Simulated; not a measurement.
Lattice thermal conductivity (direction average) of LiCl (rock salt, Fm-3m) from the linearised phonon Boltzmann equation (three-phonon plus isotope scattering, no four-phonon scattering) with the contribution of coherences between modes added, PBE; third-order constants from a 54-atom supercell out to 5.4 Å, harmonic mesh 6×6×6, k mesh 12×12×12, scattering mesh 17×17×17.

```json
[
 {"T (K)": "200", "κ (W/m/K)": "4.86"},
 {"T (K)": "250", "κ (W/m/K)": "3.93"},
 {"T (K)": "300", "κ (W/m/K)": "3.33"},
 {"T (K)": "400", "κ (W/m/K)": "2.58"},
 {"T (K)": "500", "κ (W/m/K)": "2.13"},
 {"T (K)": "600", "κ (W/m/K)": "?"}
]
```

Task: Fit a power law y = A x^b to κ (y) against T (x) over the rows shown, predict the withheld row, and say how far to trust it.

Result: With u = ln x and v = ln y, the means are 5.746 and 1.171, Σ(u−ū)(v−v̄) = -0.4785 and Σ(u−ū)² = 0.5325, so the slope is -0.899 and the intercept 6.335. The largest residual of the fit is 0.036. At x = 600 it predicts 1.80; the computed value is 1.83, so the extrapolation misses by -0.03 (-1.8 %). The form of the fit is imposed, not derived, and one withheld row is a single test of it.

Supercell, cutoff and meshes were set by a common rule and not converged for this crystal in particular.

Whether this phase is the stable one at each condition was not tested.
